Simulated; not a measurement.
The parent structure is Cu3Au in the Cu3Au type structure (space group Pm-3m, No. 221; a = 3.7346 Å; relaxed with 0.1 eV smearing). Axes: x, y, z lie along the cube axes.

Level of theory: DFT with r2SCAN, PAW potentials and a 500 eV plane-wave cutoff, scalar-relativistic without spin-orbit coupling.

Modification: biaxial strain +2.60 %, plane normal [111], relaxed out of plane (Cartesian); in-plane vectors clamped, the third vector and the atoms free.

### Question
Estimate the effect on the out-of-plane strain and in-plane stress.

### Answer
The out-of-plane strain comes out as -2.23 %; the mean in-plane stress (compression positive) comes out as -5.9 GPa.

Stability against distortions was not tested. The final runs are not spin-polarised.
